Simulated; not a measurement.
# Input and output of a self-consistent single point for InCu₃ (P6_3/mmc, 8 atoms in the cell) (unnamed code)

Computed with PBEsol, PAW files made with PBE (plane waves; the unnamed code).

Input:

Unnamed-code input:
```yaml
# InCu3
crystal:
  lattice:
    - [5.567919, 0.000000, 0.000000]
    - [-2.783959, 4.821958, 0.000000]
    - [0.000000, 0.000000, 4.421986]
  atoms:
    - { symbol: In, position: [0.333333, 0.666667, 0.750000] }
    - { symbol: In, position: [0.666667, 0.333333, 0.250000] }
    - { symbol: Cu, position: [0.156380, 0.312760, 0.250000] }
    - { symbol: Cu, position: [0.843620, 0.687240, 0.750000] }
    - { symbol: Cu, position: [0.843620, 0.156380, 0.750000] }
    - { symbol: Cu, position: [0.156380, 0.843620, 0.250000] }
    - { symbol: Cu, position: [0.687240, 0.843620, 0.250000] }
    - { symbol: Cu, position: [0.312760, 0.156380, 0.750000] }
kpoints:
  mp_grid: { grid: [5, 5, 5] }
hamiltonian:
  xc: pbesol
  pseudopotentials: { paw: { folder: ./paw }, kind: paw }
scf:
  occupations: { method: fermi_dirac, width: 0.05 }
output:
  forces: true
  eigenvalues: true
  stress: true
```

Log, with long lists cut:

```
WARN the atoms were moved onto the symmetric positions of the space group found under crystal.symmetry.tolerance 1.0e-5 (fractional …
WARN basis.ecutwfc = 420 eV, the default
WARN dft: RAYON_NUM_THREADS=1 ignored (pool sized by the plan → 1); use --threads N
Pseudopotentials: kind: paw
Pseudopotential: In, paw, valence charge 13
Pseudopotential: Cu, paw, valence charge 19
Crystal: 8 atoms, lattice volume = 118.723 Å³
Basis set: ecut = 420 eV, 2307 PW (Γ), exchange–correlation on 80×80×60 points (8 copies of the dense FFT grid, shifted against one another)
Bands: 84, of which v1, the nominal top of the filled ones, is band 70 counted from 1 (69 counted from 0)
Symmetry: 24 space group operations
Space group: P63/mmc (ITA 194), of the structure as read, at distance tolerance 4.9e-5 Å
k-points: 15 of 125
PAW frozen core: In, regenerated for the run's functional, and the local potential with it
PAW frozen core: Cu, regenerated for the run's functional, and the local potential with it
Initial density: superposition of atomic densities (chi_scale 0.1, normalization cell, long waves kept (reshape's long-wave potential 0.00 eV rms))
Initial wavefunctions: pseudopotential atomic-orbital guess
Eigensolver: davidson
Functional: x = pbesol(κ = 0.804, μ = 0.12345679012345678), c = pbesol(β = 0.046)
SCF iter   1: F=—  HF=-50591.513577 eV  |F-HF|=—  |Δ(HF+E_count)|=         —  Δρ=2.68e-1  dr2=5.54e1  ethr=3.10e-3  ⟨swp⟩=5.7  Hψ=4440  notcnv=0  defer=7
all-band conjugate gradients solve this SCF's bands
preconditioner: auto → Kerker (q_TF=auto, 2.804 Å⁻¹)
SCF iter   2: F=—  HF=-50584.786257 eV  |F-HF|=—  |Δ(HF+E_count)|=    6.73e0  Δρ=7.62e-2  dr2=5.97e0  ethr=3.10e-3  ⟨swp⟩=2.0  Hψ=2538  notcnv=0  defer=87
SCF iter   3: F=—  HF=-50583.582848 eV  |F-HF|=—  |Δ(HF+E_count)|=    1.20e0  Δρ=4.04e-2  dr2=1.88e0  ethr=3.10e-3  ⟨swp⟩=2.0  Hψ=1534  notcnv=0  defer=87
SCF iter   4: F=—  HF=-50583.280639 eV  |F-HF|=—  |Δ(HF+E_count)|=   3.02e-1  Δρ=7.87e-3  dr2=1.03e-1  ethr=1.34e-3  ⟨swp⟩=2.0  Hψ=1743  notcnv=0  defer=89
SCF iter   5: F=—  HF=-50583.315178 eV  |F-HF|=—  |Δ(HF+E_count)|=   3.45e-2  Δρ=1.38e-3  dr2=2.12e-3  ethr=7.37e-5  ⟨swp⟩=2.0  Hψ=2086  notcnv=0  defer=89
SCF iter   6: F=—  HF=-50583.316647 eV  |F-HF|=—  |Δ(HF+E_count)|=   1.47e-3  Δρ=4.72e-4  dr2=4.66e-4  ethr=1.52e-6  ⟨swp⟩=2.0  Hψ=1865  notcnv=0  defer=89
SCF iter   7: F=—  HF=-50583.316558 eV  |F-HF|=—  |Δ(HF+E_count)|=   8.95e-5  Δρ=1.45e-4  dr2=6.87e-5  ethr=3.33e-7  ⟨swp⟩=2.1  Hψ=1925  notcnv=0  defer=89
SCF iter   8: F=—  HF=-50583.316551 eV  |F-HF|=—  |Δ(HF+E_count)|=   7.02e-6  Δρ=4.15e-5  dr2=3.60e-6  ethr=4.91e-8  ⟨swp⟩=2.1  Hψ=1722  notcnv=0  defer=89
SCF iter   9: F=—  HF=-50583.316549 eV  |F-HF|=—  |Δ(HF+E_count)|=   1.49e-6  Δρ=1.06e-5  dr2=1.43e-7  ethr=2.57e-9  ⟨swp⟩=2.0  Hψ=1699  notcnv=0  defer=89
SCF iter  10: F=-50583.316549 eV  HF=-50583.316549 eV  |F-HF|=1.17e-8  |Δ(HF+E_count)|=   1.11e-8  Δρ=1.97e-6  dr2=4.57e-9  ethr=7.14e-11  ⟨swp⟩=9.5  Hψ=4891  notcnv=0
SCF 1 converged in 10 iterations: F = -50583.316549 eV  dr2 = 4.57e-9
SCF converged after 10 iterations
Free energy (F): -50583.316549 eV
Harris-Foulkes:  -50583.316549 eV  (|F-HF|=1.17e-8)
Internal energy: -50583.295423 eV  (E = F + TS)
E sigma→0 (E₀):  -50583.305986 eV
Entropy (-TS):   -0.021126 eV (-2.641 meV/atom)
Fermi energy:    14.214981 eV
--- Per-component energies (eV) ---
  E_band       = -2383.544836
  E_kinetic    = 2002.995457
  E_local      = -31722.582547  (includes V_loc(G=0)·N_el)
  E_nonlocal   = 6015.224216
  E_hartree    = 13516.648992
  E_xc         = -691.751158
  E_vxc        = -708.634830  (∫ρ·V_xc dr)
  E_paw        = -18954.322281  (= ΣΔE_a)
  E_vpaw       = -5003.858000  (= ΣTr[D̂ρ^β])
  E_aug_tail   = 0.006016  (compensation charges beyond the density's cutoff)
  E_ewald      = -20751.223142
  E_core_change = 1.709023  (= ΣΔE_core)
  E_smearing   = -0.021126  (= −TS)
  E_closure    = 0.000000  (closes the sum)
  Σ components = -50583.316549   (vs F -50583.316549, Δ=0.00e0)
--- Forces (eV/Å), atoms counted from 1 ---
  atom   1  In    -0.00000000     0.00000000     0.00000000
  atom   2  In     0.00000000    -0.00000000     0.00000000
  atom   3  Cu    -0.00000001    -0.10127593     0.00000000
  atom   4  Cu     0.00000001     0.10127593     0.00000000
  atom   5  Cu     0.08770753    -0.05063797     0.00000000
  atom   6  Cu    -0.08770753     0.05063797     0.00000000
  atom   7  Cu     0.08770753     0.05063796     0.00000000
  atom   8  Cu    -0.08770753    -0.05063796     0.00000000
  max |Σ_I F_I| component: 3.47e-17 eV/Å
--- Stress (GPa, compression-positive) ---
       -8.876073       0.000000       0.000000
       -0.000000      -8.876073       0.000000
        0.000000       0.000000      -9.786092
  P = ⅓ Tr σ = -9.1794 GPa (-91.794 kbar)
  The stress holds the Pulay correction. Without it, at fixed plane waves, as pw.x and ABINIT print it: P = -9.2605 GPa
--- Band table (eV; the first three rows and the last of 15) ---
  k-point 0: bands = ["-98.0877", "-98.0835", "-98.0835", "-98.0828", "-98.0811", "-98.0811", "-55.6428", "-55.6428", "-55.6390", "-55.6370", "-55.6370", "-55.6331", "-55.6249", "-55.6249", "-55.6191", "-55.6092", "-55.6036", "-55.6036", "-55.6007", [...]
  k-point 1: bands = ["-98.0872", "-98.0833", "-98.0833", "-98.0833", "-98.0814", "-98.0814", "-55.6448", "-55.6448", "-55.6393", "-55.6393", "-55.6356", "-55.6318", "-55.6204", "-55.6203", "-55.6203", "-55.6106", "-55.6040", "-55.6040", "-55.6008", [...]
  k-point 2: bands = ["-98.0860", "-98.0845", "-98.0827", "-98.0827", "-98.0820", "-98.0820", "-55.6459", "-55.6459", "-55.6435", "-55.6435", "-55.6283", "-55.6269", "-55.6239", "-55.6168", "-55.6124", "-55.6124", "-55.6065", "-55.6065", "-55.6010", [...]
  k-point 14: bands = ["-98.0857", "-98.0842", "-98.0830", "-98.0828", "-98.0822", "-98.0820", "-55.6453", "-55.6444", "-55.6425", "-55.6416", "-55.6304", "-55.6263", "-55.6256", "-55.6149", "-55.6127", "-55.6123", "-55.6068", "-55.6064", [...]
```

The run converged in 10 iterations.

The starting cell comes from a database of computed structures (which also holds hypothetical and non-ambient phases and stackings), without a prior relaxation at this level. Its lattice was rescaled by a random factor within 2.5 % of one. Spin polarisation is off. With a pressure of about -9 GPa the cell is away from its equilibrium volume at this level. The unnamed code's pressure includes its estimate of the finite-basis (Pulay) stress.
